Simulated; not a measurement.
**Surface energy of the (111) face (lowest termination tried) of fluorite AuAl2 at several levels of theory**

No measured value is used here.

```tsv
level (code)	value (J/m²)
PBE	…
PBEsol	1.23
r²SCAN	1.23
```

Problem. What belongs in the gaps?

Solution. 
- PBE, value (J/m²): 1.07

Density-functional levels without +SOC have no spin–orbit coupling. Computed faces are unreconstructed. Each level is taken at its own relaxed cell. The program's density-functional and Hartree–Fock values are scalar-relativistic unless marked +SOC, with PAW data made under PBE.
